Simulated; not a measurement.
Zinc-blende ZnO (not the stable wurtzite phase) under load (space group I-4m2), PBEsol with spin-orbit coupling, rigid bands. Condition of this run: biaxial stress xx = yy = -2 GPa (compression positive) (the target of the relaxation). Band gap 0.50 eV, N_c = 1.12e18 cm⁻³ and N_v = 3.03e19 cm⁻³ at 300 K, conductivity masses along x (a = (0.00, 2.32, 2.19) Å; b = (2.32, 0.00, 2.19) Å; c = (2.32, 2.32, 0.00) Å) of 0.144 mₑ (electrons) and 1.44 mₑ (holes). Take k_BT = 0.02585 eV.

### Question
What thermal injection velocity √(2k_BT/πm) limits a ballistic channel along the direction named?

### Answer
1.42e7 cm/s for electrons and 4.48e6 cm/s for holes, a ratio of √(m_h/m_e) = 3.16, for dilute carriers.

### Question
Find the intrinsic carrier density and the intrinsic Fermi level.

### Answer
n_i = √(N_c N_v) exp(−E_g/2k_BT) = 5.83e18 × exp(−9.67) = 3.7e14 cm⁻³. The level lies (k_BT/2) ln(N_v/N_c) = 43 meV from mid-gap (positive towards the conduction band). Each 0.1 eV added to the gap lowers n_i by a factor of 6.9.

### Question
A film of it is 5 nm thick, with its normal along the direction named. Estimate the confinement energies in an infinite well.

### Answer
ħ²π²/(2m t²) = 0.376 eV·nm²/(m/mₑ × t²) gives 104 meV for electrons and 10.4 meV for holes, so the gap would widen to about 0.61 eV. Finite barriers and nonparabolic bands lower this, and with several valleys or bands the heaviest mass along the normal sets the lowest level, not this average.

Rigid bands with the computed gap. PBEsol puts the gap of ZnO far too low, so the real intrinsic density is lower by many orders of magnitude; masses take one relaxation time for all states.
